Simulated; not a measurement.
The reference is Be2C (space group Fm-3m, No. 225).

```xyz
3
Lattice="0.0000 2.1642 2.1642 2.1642 0.0000 2.1642 2.1642 2.1642 0.0000" Properties=species:S:1:pos:R:3 pbc="T T T"
Be     1.0821     1.0821     1.0821
Be     3.2464     3.2464     3.2464
C      0.0000     0.0000     0.0000
```

Cartesian axes are those of the cell as printed.

Method: PBE, scalar-relativistic without spin-orbit coupling.

Now apply this change: uniaxial strain ε_zz = +1.50 %, all other strain components held at zero, atoms relaxed at fixed cell.

Q: Predict the stress tensor and what it implies for the stiffness.

A: Stress of the strained cell less that of the base (GPa, compression positive):
```
  -0.20    0.00    0.00
   0.00   -0.20    0.00
   0.00    0.00   -8.33
```

Then −Δσ_ii/ε with ε = 0.0150 gives secant stiffness values (nonlinear terms included at this strain): C33 ≈ 555 GPa.

Whether these cells are dynamically stable was not tested.
